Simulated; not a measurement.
The reference is AlN in the zinc blende structure (space group F-43m, No. 216).

```xyz
2
Lattice="0.0000 2.1849 2.1849 2.1849 0.0000 2.1849 2.1849 2.1849 0.0000" Properties=species:S:1:pos:R:3 pbc="T T T"
N      3.2774     3.2774     3.2774
Al     0.0000     0.0000     0.0000
```

The other end (x = 1) is GaN in the zinc blende structure (space group F-43m, No. 216): 11.37 Å³/atom, gap 2.17 eV; this end may not be an ambient phase.

Calculations: r2SCAN, PAW, 500 eV (spin-orbit coupling left out).

For the base:

- Volume per atom = 10.43 Å³

Now apply this change: a fraction x = 0.75 of the Al sites is given to Ga, ordered in a cell of 8 atoms (starting symmetry Cm) and fully relaxed.

Tabulated Pauling electronegativity and covalent radius: Al 1.61, 1.21 Å; Ga 1.81, 1.22 Å.

Starting cell:

```
CELL_PARAMETERS angstrom
      0.00000    -2.23326    -2.23326
     -2.23326    -2.23326     4.46651
     -4.46651     2.23326    -2.23326
ATOMIC_POSITIONS crystal
  N  0.31250 0.62500 0.43750
  N  0.81250 0.62500 0.93750
  N  0.06250 0.12500 0.68750
  N  0.56250 0.12500 0.18750
  Ga 0.00000 0.00000 0.00000
  Ga 0.50000 0.00000 0.50000
  Al 0.75000 0.50000 0.25000
  Ga 0.25000 0.50000 0.75000
```

Task: How does this affect the valence-band top at Γ?

Result: The valence-band top at Γ (three highest levels, from the VBM) is 0.00, -0.03, -0.07 eV.

Task: How does this affect the volume per atom?

Result: The volume per atom increases by 0.70 Å³ to 11.13 Å³.

Task: Predict the new mean first-shell distances.

Result: The mean first-shell distances comes out as Al–N 1.895 Å (end compound 1.892 Å), Ga–N 1.947 Å (end compound 1.948 Å).

These are small ordered cells, not random alloys; other orderings at the same x differ. No phonon test of stability was made. This is not the structure that AlN has at room temperature and ambient pressure. This is not the structure that GaN has at room temperature and ambient pressure.
